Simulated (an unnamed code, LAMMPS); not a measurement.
Ge well of 9 atomic layers along [001] in random Si0.3Ge0.7, interfaces graded over 4 layers

Cell 17.02 × 17.02 × 51.44 Å, Si140Ge508, 648 atoms. Prepared with Tersoff's 1989 multicomponent potential (SiCGe.tersoff) run with LAMMPS: minimisation of the atomic positions in this fixed cell, which the potential finds stretched (pressure -3.1 GPa).

That structure was relaxed on in the same fixed cell with PBE, support functions at accuracy medium on the grid of 370 eV in the unnamed code. Basis: localised support functions (accuracy medium) on a full density matrix. k-points: zone centre alone; occupations: Fermi-Dirac, 0.010 eV; spin polarisation not allowed. No spin-orbit coupling.

Problem. What does DFT change in the classical structure?

Solution. The energy falls by 0.5 meV an atom over 3 steps; atoms move by 0.025 Å root mean square, 0.06 Å at most.
```tsv
quantity	classical minimum	after DFT steps
4-fold atoms (%)	100.0	100.0
spread of bond angles (°)	0.8	1.1
```
